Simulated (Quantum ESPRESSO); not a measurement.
**Quick settings and what they miss: BaS₂ (C2/c, 6 atoms in the cell)**

Self-consistent single point.

```xyz
6
Lattice="4.7372 -2.4301 0.0000 4.7372 2.4301 0.0000 -4.3162 0.0000 8.1298" Properties=species:S:1:pos:R:3 pbc="T T T"
Ba     3.6582     1.7379     2.0324
Ba     1.5001    -1.7379     6.0973
S     -1.0227    -0.7113     7.9642
S      6.1810     0.7113     0.1655
S      4.0229    -0.7113     4.2304
S      1.1354     0.7113     3.8994
```

Computed with PBEsol, GBRV 1.5 ultrasoft (PBESOL) pseudopotentials (plane waves; Quantum ESPRESSO).

Base settings: ecutwfc = 40 Ry; ecutrho = 200 Ry; occupations = smearing; smearing = fermi-dirac; degauss = 0.000734986 Ry; potentials = {Ba: ba_pbesol_v1.uspp.F.UPF, S: s_pbesol_v1.4.uspp.F.UPF}; K_POINTS = automatic 5 5 3 0 0 0; conv_thr = 1e-09 Ry.

Tight run (finer mesh or higher cutoff; not a proven limit): ecutwfc: 40 Ry → 56 Ry; ecutrho: 200 Ry → 280 Ry; conv_thr: 1e-09 Ry → 7.3e-11 Ry; K_POINTS: automatic 5 5 3 0 0 0 → automatic 7 7 5 0 0 0. It gave top of the valence band (on the code's own zero) 5.24 eV; gap on the k-point mesh 1.68 eV; pressure -3.07 GPa; largest force (vector length) 0.072 eV/Å.

Quick runs, as changes from the base:
- A: the base itself
- B: ecutwfc: 40 Ry → 20 Ry; ecutrho: 200 Ry → 100 Ry; conv_thr: 1e-09 Ry → 7.3e-06 Ry; pseudopotentials: {Ba: ba_pbesol_v1.uspp.F.UPF, S: s_pbesol_v1.4.uspp.F.UPF} → {Ba: ba_lda_v1.uspp.F.UPF, S: s_lda_v1.4.uspp.F.UPF}; K_POINTS: automatic 5 5 3 0 0 0 → automatic 4 4 4 1 1 1 [LDA (PZ)]
- C: ecutwfc: 40 Ry → 32 Ry; ecutrho: 200 Ry → 160 Ry; smearing: fermi-dirac → methfessel-paxton; degauss: 0.000734986 Ry → 0.0099958 Ry; conv_thr: 1e-09 Ry → 7.3e-06 Ry; K_POINTS: automatic 5 5 3 0 0 0 → automatic 2 2 2 1 1 1
- D: ecutwfc: 40 Ry → 24 Ry; ecutrho: 200 Ry → 120 Ry; pseudopotentials: {Ba: ba_pbesol_v1.uspp.F.UPF, S: s_pbesol_v1.4.uspp.F.UPF} → {Ba: ba_lda_v1.uspp.F.UPF, S: s_lda_v1.4.uspp.F.UPF}; K_POINTS: automatic 5 5 3 0 0 0 → automatic 1 1 1 0 0 0 [LDA (PZ)]
- E: ecutwfc: 40 Ry → 20 Ry; ecutrho: 200 Ry → 100 Ry; smearing: fermi-dirac → marzari-vanderbilt; degauss: 0.000734986 Ry → 0.019992 Ry; K_POINTS: automatic 5 5 3 0 0 0 → automatic 2 2 2 0 0 0

Dashes: energy of B, D, another energy zero; gap of D, left out as unsure on this mesh or at this smearing.

Gaps are read on each run's own mesh, which may miss the band edges.

† marks runs with another functional, U, potentials or spin treatment: their distance from the tight run is not a convergence error alone.

The count of work is k-points × plane waves × bands × iterations; it is no time. 

The starting cell comes from a database of computed structures (which also holds hypothetical and non-ambient phases and stackings), without a prior relaxation at this level. Its lattice was rescaled by a random factor within 2.5 % of one. In the base run, with a pressure of about -3 GPa the cell is away from its equilibrium volume at this level.

| run | energy less tight (meV/atom) | pressure less tight (GPa) | largest miss in a force vector (eV/Å) | gap on the mesh less tight (eV) | count of work / tight |
|---|---|---|---|---|---|
| A | 1.1 | -0.03 | 0.009 | 0.140 | 0.16 |
| B† | – | -2.54 | 0.037 | 0.305 | 0.027 |
| C | -51.7 | -0.66 | 0.346 | 1.225 | 0.0098 |
| D† | – | -4.11 | 0.599 | – | 0.0031 |
| E | 120.7 | -0.84 | 0.451 | -0.152 | 0.015 |

Among the runs at the tight run's level, the energy misses run from 1.1 to 120.7 meV/atom.

Left out of this page: 1 run of the series outside the window shown, repeating another row's setting, or not comparable.
